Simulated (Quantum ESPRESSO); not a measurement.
**A self-consistent single point of Re (P-3m1, 2 atoms in the cell) with Quantum ESPRESSO**

Method: PBE, GBRV 1.5 ultrasoft (PBE) pseudopotentials (plane waves; Quantum ESPRESSO).

Input:

```fortran
&CONTROL
    calculation = 'scf',
    prefix = 're',
    outdir = './out',
    pseudo_dir = './',
    verbosity = 'high',
    tprnfor = .true.,
    tstress = .true.,
/
&SYSTEM
    ibrav = 0,
    celldm(1) = 5.189565923,
    nat = 2,
    ntyp = 1,
    ecutwfc = 40,
    ecutrho = 320,
    occupations = 'smearing',
    smearing = 'gauss',
    degauss = 0.0073499,
/
&ELECTRONS
    conv_thr = 1e-10,
    mixing_beta = 0.4,
/
ATOMIC_SPECIES
Re   186.2070  re_pbe_v1.2.uspp.F.UPF
ATOMIC_POSITIONS {crystal}
Re    0.333333333    0.666666667    0.261267000
Re    0.666666667    0.333333333    0.750000000
K_POINTS {automatic}
8 8 5  0 0 0
CELL_PARAMETERS {alat}
   0.500000000    -0.866025404     0.000000000
   0.500000000     0.866025404     0.000000000
   0.000000000     0.000000000     1.615942017
```

Output, abridged:

```
     Message from routine setup:
     using ibrav=0 with symmetry is DISCOURAGED, use correct ibrav instead
     G-vector sticks info
     --------------------
     sticks:   dense  smooth     PW     G-vecs:    dense   smooth      PW
     Sum         595     301     91                18821     6717    1177

     bravais-lattice index     =            0
     lattice parameter (alat)  =       5.1896  a.u.
     unit-cell volume          =     195.5913 (a.u.)^3
     number of atoms/cell      =            2
     number of atomic types    =            1
     number of electrons       =        30.00
     number of Kohn-Sham states=           19
     kinetic-energy cutoff     =      40.0000  Ry
     charge density cutoff     =     320.0000  Ry
     scf convergence threshold =      1.0E-10
     mixing beta               =       0.4000
     number of iterations used =            8  plain     mixing
     Exchange-correlation= SLA  PW   PBE  PBE
                           (   1   4   3   4   0   0   0)

     crystal axes: (cart. coord. in units of alat)
               a(1) = (   0.500000  -0.866025   0.000000 )
               a(2) = (   0.500000   0.866025   0.000000 )
               a(3) = (   0.000000   0.000000   1.615942 )

     reciprocal axes: (cart. coord. in units 2 pi/alat)
               b(1) = (  1.000000 -0.577350  0.000000 )
               b(2) = (  1.000000  0.577350 -0.000000 )
               b(3) = ( -0.000000  0.000000  0.618834 )

     ./re_pbe_v1.2.uspp.F.UPF
     Pseudo is Ultrasoft + core correction, Zval = 15.0
     Using radial grid of  981 points,  8 beta functions with:
     Q(r) pseudized with  8 coefficients,  rinner =    1.150   1.150   1.150
                                                       1.150   1.150   1.150
                                                       1.150

     atomic species   valence    mass     pseudopotential
     Re               15.00   186.20700     Re( 1.00)

      6 Sym. Ops. (no inversion) found

   Cartesian axes

     site n.     atom                  positions (alat units)
         1        Re     tau(   1) = (   0.5000000   0.2886751   0.4221923  )
         2        Re     tau(   2) = (   0.5000000  -0.2886751   1.2119565  )

   Crystallographic axes

     site n.     atom                  positions (cryst. coord.)
         1        Re     tau(   1) = (  0.3333333  0.6666667  0.2612670  )
         2        Re     tau(   2) = (  0.6666667  0.3333333  0.7500000  )

     number of k points=    40  Gaussian smearing, width (Ry)=  0.0073
                       cart. coord. in units 2pi/alat
        k(    1) = (   0.0000000   0.0000000   0.0000000), wk =   0.0062500
        k(    2) = (   0.0000000   0.0000000   0.1237668), wk =   0.0125000
        k(    3) = (   0.0000000   0.0000000   0.2475336), wk =   0.0125000
   [... 37 lines left out ...]

     Dense  grid:    18821 G-vectors     FFT dimensions: (  30,  30,  48)

     Smooth grid:     6717 G-vectors     FFT dimensions: (  24,  24,  36)

     Initial potential from superposition of free atoms

     starting charge      28.9999, renormalised to      30.0000

     negative rho (up, down):  2.710E-01 0.000E+00

     Self-consistent Calculation

     iteration #  1     ecut=    40.00 Ry     beta= 0.40
     Davidson diagonalization with overlap

---- Real-time Memory Report at c_bands before calling an iterative solver
           211 MiB given to the printing process from OS
            29 MiB allocation reported by mallinfo(arena+hblkhd)
------------------
     ethr =  1.00E-02,  avg # of iterations =  2.0

     negative rho (up, down):  2.773E-01 0.000E+00

     total energy              =    -381.29836952 Ry
     estimated scf accuracy    <       0.34582897 Ry

     iteration #  2     ecut=    40.00 Ry     beta= 0.40
     Davidson diagonalization with overlap

---- Real-time Memory Report at c_bands before calling an iterative solver
           225 MiB given to the printing process from OS
            38 MiB allocation reported by mallinfo(arena+hblkhd)
------------------
     ethr =  1.15E-03,  avg # of iterations =  2.0

     negative rho (up, down):  2.804E-01 0.000E+00

     total energy              =    -381.29181029 Ry
     estimated scf accuracy    <       0.04917791 Ry

     iteration #  3     ecut=    40.00 Ry     beta= 0.40
     Davidson diagonalization with overlap

---- Real-time Memory Report at c_bands before calling an iterative solver
           226 MiB given to the printing process from OS
            38 MiB allocation reported by mallinfo(arena+hblkhd)
------------------
     ethr =  1.64E-04,  avg # of iterations =  3.1

     negative rho (up, down):  2.788E-01 0.000E+00

     total energy              =    -381.31099250 Ry
     estimated scf accuracy    <       0.00273937 Ry

   [... 7 blocks of this kind left out ...]

     iteration # 11     ecut=    40.00 Ry     beta= 0.40
     Davidson diagonalization with overlap

---- Real-time Memory Report at c_bands before calling an iterative solver
           226 MiB given to the printing process from OS
            39 MiB allocation reported by mallinfo(arena+hblkhd)
------------------
     ethr =  4.06E-12,  avg # of iterations =  2.6

     negative rho (up, down):  2.775E-01 0.000E+00

     total energy              =    -381.31148827 Ry
     estimated scf accuracy    <          3.0E-10 Ry

     iteration # 12     ecut=    40.00 Ry     beta= 0.40
     Davidson diagonalization with overlap

---- Real-time Memory Report at c_bands before calling an iterative solver
           227 MiB given to the printing process from OS
            39 MiB allocation reported by mallinfo(arena+hblkhd)
------------------
     ethr =  9.92E-13,  avg # of iterations =  3.2

     negative rho (up, down):  2.775E-01 0.000E+00

     End of self-consistent calculation

          k = 0.0000 0.0000 0.0000 (   833 PWs)   bands (ev):

   -55.0640 -54.9307 -17.5634 -16.4615 -16.4615 -16.2754 -16.2754 -16.2419
    14.8335  18.0594  23.1802  23.1802  23.1879  24.0173  24.0173  25.0385
    25.0385  25.4629  28.2656

     occupation numbers
     1.0000   1.0000   1.0000   1.0000   1.0000   1.0000   1.0000   1.0000
     1.0000   1.0000   1.0000   1.0000   1.0000   1.0000   1.0000   0.0002
     0.0002   0.0000   0.0000

          k = 0.0000 0.0000 0.1238 (   839 PWs)   bands (ev):

   -55.0519 -54.9430 -17.4470 -16.4447 -16.4447 -16.3745 -16.2926 -16.2926
    15.3123  18.0722  22.8973  23.0052  23.0052  23.7501  23.7501  24.3002
    25.6413  25.6413  28.2874

     occupation numbers
     1.0000   1.0000   1.0000   1.0000   1.0000   1.0000   1.0000   1.0000
     1.0000   1.0000   1.0000   1.0000   1.0000   1.0000   1.0000   1.0000
     0.0000   0.0000   0.0000

   [... 38 blocks of this kind left out ...]

     the Fermi energy is    24.7855 ev

!    total energy              =    -381.31148827 Ry
     estimated scf accuracy    <          3.1E-11 Ry
     smearing contrib. (-TS)   =      -0.00055076 Ry
     internal energy E=F+TS    =    -381.31093752 Ry

     The total energy is F=E-TS. E is the sum of the following terms:
     one-electron contribution =     -30.48234270 Ry
     hartree contribution      =      36.40558823 Ry
     xc contribution           =    -105.26169348 Ry
     ewald contribution        =    -281.97248956 Ry

     convergence has been achieved in  12 iterations

     negative rho (up, down):  2.775E-01 0.000E+00

     Forces acting on atoms (cartesian axes, Ry/au):

     atom    1 type  1   force =     0.00000000    0.00000000   -0.01486570
     atom    2 type  1   force =     0.00000000    0.00000000    0.01486570

     Total force =     0.021023     Total SCF correction =     0.000003

     negative rho (up, down):  2.775E-01 0.000E+00
          total   stress  (Ry/bohr**3)                   (kbar)     P=      118.50
   0.00077676   0.00000000   0.00000000          114.26        0.00        0.00
   0.00000000   0.00077676   0.00000000            0.00      114.26        0.00
   0.00000000   0.00000000   0.00086308            0.00        0.00      126.96

   JOB DONE.
```

The run converged in 12 iterations.

The starting cell has typed, rounded lattice constants, without a prior relaxation at this level. Its lattice was rescaled by up to half a per cent. One atom was moved a little off its site on purpose. Spin polarisation is off. With a pressure of about 12 GPa the cell is away from its equilibrium volume at this level.
